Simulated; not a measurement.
## How a calculation on LiCo₅SbO₈ (P1, 15 atoms in the cell) responds to its settings

```
CELL_PARAMETERS angstrom
      5.16125    -2.97926     0.00000
      5.16125     2.97926     0.00000
     -3.45003     0.00000     5.30557
ATOMIC_POSITIONS crystal
  Li 0.99448 0.98185 0.48185
  Co 0.16265 0.15628 0.96568
  Co 0.84683 0.84428 0.04092
  Co 0.01273 0.49344 0.49867
  Co 0.48787 0.01419 0.50724
  Co 0.51066 0.49704 0.49902
  Sb 0.50713 0.49767 0.99131
  O  0.74499 0.26257 0.78431
  O  0.27025 0.72768 0.23084
  O  0.71632 0.26816 0.22920
  O  0.26149 0.75212 0.77807
  O  0.26060 0.26902 0.76184
  O  0.73692 0.73127 0.23179
  O  0.26991 0.27592 0.32096
  O  0.71720 0.72850 0.67829
```
Moments meant for the start (each program seeds them in its own way; μB, in the order of the atoms Li Co Co Co Co Co Sb O O O O O O O O): 0.0 3.0 3.0 3.0 3.0 3.0 0.0 0.0 0.0 0.0 0.0 0.0 0.0 0.0 0.0.

Base run A: PBEsol+U, default PAW files made with PBE, self-consistent single point.

Its settings: basis.ecutwfc = 420 eV; kpoints.mp_grid.grid = 3 3 3; hamiltonian.xc = pbesol; hamiltonian.pseudopotentials = {kind: paw} (the program's default PAW files); hamiltonian.hubbard.sites = [{species: Co, l: d, u_eff: 3.32}] eV; magnetization.spin_polarized = true; scf.occupations.method = gaussian; scf.occupations.width = 0.02 eV.

The starting cell comes from a database of computed structures (which also holds hypothetical and non-ambient phases and stackings), without a prior relaxation at this level. Its atoms were displaced at random from the sites of space group no. 12. Spin-orbit coupling is off. The magnetic order is the one reached from the typed start; others were not searched systematically. With U or open f shells several self-consistent states can exist. The program warned that, by what it read of turns of the moments, another magnetic order lies lower. In the base run, with a pressure of about -3 GPa the cell is away from its equilibrium volume at this level. In the base run, forces exceed 1 eV/Å. The program's pressure includes its estimate of the finite-basis (Pulay) stress.

ΔF is the free energy per atom less that of run A. 

The first pressure column holds the program's estimate of the finite-basis (Pulay) stress, which hides part of the cutoff error; the other is without it.

In some runs the Pulay estimate is large (up to 200 GPa), a sign of a cutoff far from converged. Each run builds its plane waves anew for its own cell, so at 250 eV the differences in ΔF between lattice scalings are largely basis-set artefacts and give no equation of state.

These are the values that this program gave, and no reference: magnets with a U can end in a higher state.

Run A gave: pressure (GPa) -3.22; largest force (eV/Å) 2.374; gap on the mesh (eV) 0.891; size of the net moment (μB/atom) 1.00; Hubbard energy (eV/atom) 0.206; pressure at a fixed set of plane waves (GPa) -3.94.

Runs:
- B: lattice scaled by 0.97
- C: lattice scaled by 0.97; basis.ecutwfc: 420 eV → 250 eV
- D: lattice scaled by 0.985
- E: lattice scaled by 0.985; basis.ecutwfc: 420 eV → 250 eV
- F: lattice scaled by 1.015
- G: lattice scaled by 1.015; basis.ecutwfc: 420 eV → 250 eV
- H: lattice scaled by 1.03
- I: lattice scaled by 1.03; basis.ecutwfc: 420 eV → 250 eV
- J: basis.ecutwfc: 420 eV → 250 eV

Problem. What does run E change against A?

Solution. The free energy goes up by 2.35 eV/atom, the pressure goes from -3.22 to -0.08 GPa, the largest force goes from 2.374 to 3.109 eV/Å, the gap on the mesh goes from 0.891 to 0.954 eV and the size of the net moment stays at 1.00 μB/atom.

Problem. What does run I change against A?

Solution. The free energy goes up by 2.42 eV/atom, the pressure goes from -3.22 to -18.79 GPa, the largest force goes from 2.374 to 2.257 eV/Å, the gap on the mesh goes from 0.891 to 0.649 eV and the size of the net moment stays at 1.00 μB/atom.

Problem. What does run J change against A?

Solution. The free energy goes up by 2.36 eV/atom, the pressure goes from -3.22 to -7.14 GPa, the largest force goes from 2.374 to 2.835 eV/Å, the gap on the mesh goes from 0.891 to 1.027 eV and the size of the net moment stays at 1.00 μB/atom.

```json
[
 {"run": "A", "ΔF (meV/atom)": "0.00", "pressure (GPa)": "-3.22", "largest force (eV/Å)": "2.374", "gap on the mesh (eV)": "0.891", "size of the net moment (μB/atom)": "1.00", "Hubbard energy (eV/atom)": "0.206", "pressure at a fixed set of plane waves (GPa)": "-3.94"},
 {"run": "B", "ΔF (meV/atom)": "28.6", "pressure (GPa)": "14.30", "largest force (eV/Å)": "2.962", "gap on the mesh (eV)": "0.965", "size of the net moment (μB/atom)": "1.00", "Hubbard energy (eV/atom)": "0.228", "pressure at a fixed set of plane waves (GPa)": "13.51"},
 {"run": "C", "ΔF (meV/atom)": "2316.1", "pressure (GPa)": "10.61", "largest force (eV/Å)": "3.360", "gap on the mesh (eV)": "0.793", "size of the net moment (μB/atom)": "1.00", "Hubbard energy (eV/atom)": "0.235", "pressure at a fixed set of plane waves (GPa)": "-186.13"},
 {"run": "D", "ΔF (meV/atom)": "1.58", "pressure (GPa)": "4.60", "largest force (eV/Å)": "2.652", "gap on the mesh (eV)": "1.053", "size of the net moment (μB/atom)": "1.00", "Hubbard energy (eV/atom)": "0.216", "pressure at a fixed set of plane waves (GPa)": "3.85"},
 {"run": "E", "ΔF (meV/atom)": "2352.2", "pressure (GPa)": "-0.08", "largest force (eV/Å)": "3.109", "gap on the mesh (eV)": "0.954", "size of the net moment (μB/atom)": "1.00", "Hubbard energy (eV/atom)": "0.223", "pressure at a fixed set of plane waves (GPa)": "-190.99"},
 {"run": "F", "ΔF (meV/atom)": "20.1", "pressure (GPa)": "-9.49", "largest force (eV/Å)": "2.124", "gap on the mesh (eV)": "0.744", "size of the net moment (μB/atom)": "1.00", "Hubbard energy (eV/atom)": "0.196", "pressure at a fixed set of plane waves (GPa)": "-10.18"},
 {"run": "G", "ΔF (meV/atom)": "2377.7", "pressure (GPa)": "-12.66", "largest force (eV/Å)": "2.554", "gap on the mesh (eV)": "0.891", "size of the net moment (μB/atom)": "1.00", "Hubbard energy (eV/atom)": "0.204", "pressure at a fixed set of plane waves (GPa)": "-188.34"},
 {"run": "H", "ΔF (meV/atom)": "58.7", "pressure (GPa)": "-14.46", "largest force (eV/Å)": "1.900", "gap on the mesh (eV)": "0.609", "size of the net moment (μB/atom)": "1.00", "Hubbard energy (eV/atom)": "0.188", "pressure at a fixed set of plane waves (GPa)": "-15.12"},
 {"run": "I", "ΔF (meV/atom)": "2424.6", "pressure (GPa)": "-18.79", "largest force (eV/Å)": "2.257", "gap on the mesh (eV)": "0.649", "size of the net moment (μB/atom)": "1.00", "Hubbard energy (eV/atom)": "0.196", "pressure at a fixed set of plane waves (GPa)": "-185.93"},
 {"run": "J", "ΔF (meV/atom)": "2357.9", "pressure (GPa)": "-7.14", "largest force (eV/Å)": "2.835", "gap on the mesh (eV)": "1.027", "size of the net moment (μB/atom)": "1.00", "Hubbard energy (eV/atom)": "0.213", "pressure at a fixed set of plane waves (GPa)": "-190.42"}
]
```

Keys are those of the program.
